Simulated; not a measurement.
Here is the system:

```yaml
crystal:
  lattice:
    - [-0.03659, 2.39205, 2.39205]
    - [2.39205, -0.03659, 2.39205]
    - [2.39205, 2.39205, -0.03659]
  atoms:
    - { symbol: B, position: [0.99933, 0.99933, 0.99933] }
    - { symbol: As, position: [0.25067, 0.25067, 0.25067] }
```

Level of theory: r2SCAN with spin-orbit coupling, rigid bands (plane waves, PAW). Condition of this run: biaxial stress in (111) of -6.4 GPa (compression positive) (the target of the relaxation). Geometry: cell and atoms relaxed with PBEsol, then loaded as said.

Task: What conductivity effective mass do dilute electrons have at 300 K, as the mean of the three principal masses?

Result: 0.31 mₑ; electrons are heavier along [111] than across it.

Task: Predict the hole conductivity mass (n e² τ/σ) of dilute holes at 300 K, as the mean of the three principal masses. Does it differ by direction?

Result: 0.41 mₑ. It differs strongly: holes are much lighter along [111] than across it.

Task: And the band gap?

Result: 1.24 eV at this level; semilocal functionals usually fall short of the measured gap.

Rigid bands, one relaxation time for all states, no polarons. Geometry: cell and atoms relaxed with PBEsol.
